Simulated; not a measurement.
# Nb: energy against volume

Nb (bcc, Im-3m, 18.157 Å³/atom at rest, cube axes along x, y and z) under an equal strain ε along all three axes. PBE in a plane-wave DFT program (PAW, default set), 420 eV, 28×28×28 Γ-centred mesh, Fermi-Dirac smearing 0.10 eV; ions are relaxed within the symmetry of each cell.

Here V stands for volume and E for E less E0.

| volume (Å³/atom) | E less E0 (meV/atom) | pressure (GPa) |
|---|---|---|
| 16.571 | ? | ? |
| 17.089 | 34.65 | 11.43 |
| 17.352 | 18.92 | 8.32 |
| 17.617 | 8.02 | 5.38 |
| 17.886 | 1.78 | 2.61 |
| 18.157 | 0.00 | 0.00 |
| 18.430 | 2.52 | -2.46 |
| 18.707 | 9.18 | -4.77 |
| 18.986 | 19.80 | -6.94 |
| 19.268 | 34.24 | -8.99 |

Fit E of the 9 rows that show it with the third-order Birch-Murnaghan form, a cubic in V^(-2/3). With u = V^(-2/3) - 0.145, the rows have u = 0.005726, 0.004199, 0.002699, 0.001215, -0.000244, -0.001677, -0.003095, -0.004489, -0.005863. Least squares gives E = -0.007 + 219.3·u + 1026125·u² - 1280614·u³. Residuals (row less fit): -0.002, 0.009, -0.015, 0.008, -0.001, 0.003, -0.002, -0.002, 0.002; standard error 0.009 (degrees of freedom: 5). Its minimum lies at u = -0.000107, so V0 = (0.144893)^(-3/2) = 18.13. There d²E/du² = 2053000 and d³E/du³ = -7684000, so B0 = (4/9) × 18.13^(-7/3) × 2053000 × 0.160218 = 169 GPa (the last factor turns the table's units into GPa).

**Question.** Estimate the missing E (V = 16.571); what did the run itself give?

**Answer.** u = 0.008851, so E = -0.007 + 219.3 × 0.008851 + 1026125 × 0.008851² - 1280614 × 0.008851³ = 81.433 meV/atom. The calculation gives 81.42 meV/atom, 0.013 meV/atom below the prediction (0.0 % of the range of E in the table). The row lies outside the fitted rows, so this is an extrapolation. From the scatter of the fitted rows alone, a prediction at this place has a standard error of 0.042 meV/atom, so the miss is 0.3 times that.

In a metal these values are sensitive to mesh and smearing; energies are taken to zero smearing, stresses follow the free energy. Other structures, which can take over under pressure, weren't tried. Rows are the converged runs of the series near zero and its far end; series whose fitted rows scatter by over a few per cent of the range, as at a crossing or softening among them, aren't shown in this form.
